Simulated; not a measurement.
Take Nb in the bcc (W type) structure (space group Im-3m, No. 229; relaxed with 0.1 eV smearing) as the base.

```yaml
crystal:
  lattice:
    - [-1.65574, 1.65574, 1.65574]
    - [1.65574, -1.65574, 1.65574]
    - [1.65574, 1.65574, -1.65574]
  atoms:
    - { symbol: Nb, position: [0.00000, 0.00000, 0.00000] }
```

Cartesian axes are those of the cell as printed.

Calculations: PBE (PAW, without spin-orbit coupling).

Modification: the cell is stretched by 1.00 % along z with no lateral relaxation, atoms relaxed at fixed cell.

Q: How does this affect the energy relative to the base and stress?

A: The energy rises by 1.4 meV/atom; the stress (xx, yy, zz, yz, xz, xy; compression positive) amounts to (-1.3, -1.3, -2.4, 0.0, 0.0, 0.0) GPa.

The cells carry an imposed strain or load. Whether these cells are dynamically stable was not tested. The final runs are not spin-polarised.
